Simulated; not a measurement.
By hand: formation energy of TlI (Cmcm) from the elements

We look at the formation energy of TlI (Cmcm) from the elements. Reaction: I (Cmce) + Tl (hcp) → TlI (Cmcm). A negative value means that the right-hand side lies lower. The value is per atom of the solid.

TlI (Cmcm), 4 atoms in the cell. Conventional cell: a = 4.5761 Å, b = 12.9027 Å, c = 5.2399 Å, α = β = γ = 90.00°.

Method: PAW, neutral cells at 0 K with nuclei at rest, on structures from PBE+D3(BJ). The program runs with its default PAW set. Other levels take these structures. The lattices are those relaxed with PBE+D3(BJ), so at other levels the solids can be strained, which adds to the spread. Spin-orbit coupling is left out.

Total energies of the cells in eV, at zero smearing width. They compare only within one column; the weights balance every element.

| cell | atoms | weight | PBE+D3(BJ) | PBEsol |
|---|---|---|---|---|
| TlI (Cmcm) | 4 | +2 | -37917.88710 | -37458.25814 |
| I (Cmce) | 4 | −1 | -30052.80159 | -29729.14341 |
| Tl (hcp) | 2 | −2 | -22888.94579 | -22591.34591 |

PBE+D3(BJ): 2 × (-37917.88710) − (-30052.80159) − 2 × (-22888.94579) = -5.081 eV; dividing by 8 atoms gives -0.64 eV/atom.

PBEsol: 2 × (-37458.25814) − (-29729.14341) − 2 × (-22591.34591) = -4.681 eV; dividing by 8 atoms gives -0.59 eV/atom.

What follows from the PBE+D3(BJ) value: A formula unit of TlI has 2 atoms, so it forms with -0.6351 × 2 = -1.270 eV, or -122.5 kJ/mol at 96.485 kJ/mol per eV.
